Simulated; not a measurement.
**Formation energy of V_Al in Al (fcc, Fm-3m): levels of theory**

This concerns the formation energy of V_Al in Al (fcc, Fm-3m). Reaction: 63 Al (fcc) + V (bcc) → cell A.

A: a supercell of 64 sites of Al (fcc, Fm-3m) with V on an Al site (12 Al at 2.80 Å); spin state with PBE: no moments.

The program with PAW potentials; structures come from PBE relaxations, nuclei static, no net charge. The program runs with its default PAW set. Other levels take these structures. The lattices are those relaxed with PBE, so at other levels the solids can be strained, which adds to the spread. Larger cells are relaxed from a start prepared with the learned potential CHGNet, on a coarser mesh till forces fall under 0.03 eV/Å, which some starts already meet. A dispersion term (D3(BJ), or D4 for r2SCAN) was computed beside these levels and is taken off wherever the name lacks it. Mesh and cell size may move defect energies by 0.1 eV or more. Cell A has symmetry Fm-3m and got no random move, so less symmetric positions, which may lie lower, weren't tried.

| Functional | value (eV) |
|---|---|
| PBE | -0.54 |
| PBE+D3(BJ) | -0.39 |
| LDA | -0.38 |
| PBEsol | [?] |
| RPBE | [?] |

### Question
Fill in the missing entries.

### Answer

- PBEsol, value (eV): -0.44
- RPBE, value (eV): -0.61

The levels span 0.23 eV, from RPBE (-0.61) to LDA (-0.38).
